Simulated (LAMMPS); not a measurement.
Segregation of Cu to boundaries in Au (fcc) at 0 K.

Method: classical force field (static), pair style eam, the elements' _u3.eam files (universal-3 set of Foiles, Baskes and Daw), run in LAMMPS. Negative energies mean that Cu prefers the boundary site to the bulk. Only a limited number of sites nearest to the boundary plane was tried (60 for Σ51). The strongest binding is the lowest among these, and the binding sites are given as a share of them. Boundaries with a large repeat cell are thus sampled over a thinner layer, so the shares compare only roughly.

```
boundary                         strongest binding  binding sites  boundary energy
-------------------------------  -----------------  -------------  ---------------
Σ11 symmetric tilt [1-10] (332)           -0.24 eV           40 %       0.475 J/m²
Σ17 symmetric tilt [001] (410)            -0.37 eV           60 %       0.639 J/m²
Σ17 symmetric tilt [1-10] (223)           -0.25 eV           53 %       0.406 J/m²
Σ21 symmetric tilt [111] (4-51)           -0.25 eV           40 %       0.529 J/m²
Σ27 symmetric tilt [1-10] (552)           -0.32 eV           40 %       0.566 J/m²
Σ3 symmetric tilt [1-10] (112)            -0.21 eV           29 %       0.387 J/m²
Σ37 symmetric tilt [001] (610)            -0.46 eV           53 %       0.583 J/m²
Σ39 symmetric tilt [111] (5-72)           -0.36 eV           47 %       0.602 J/m²
Σ51 symmetric tilt [1-10] (772)           -0.24 eV           53 %       0.556 J/m²
Σ65 symmetric tilt [001] (810)            -0.39 eV           60 %       0.549 J/m²
Σ89 symmetric tilt [001] (850)            -0.41 eV           47 %       0.573 J/m²
```
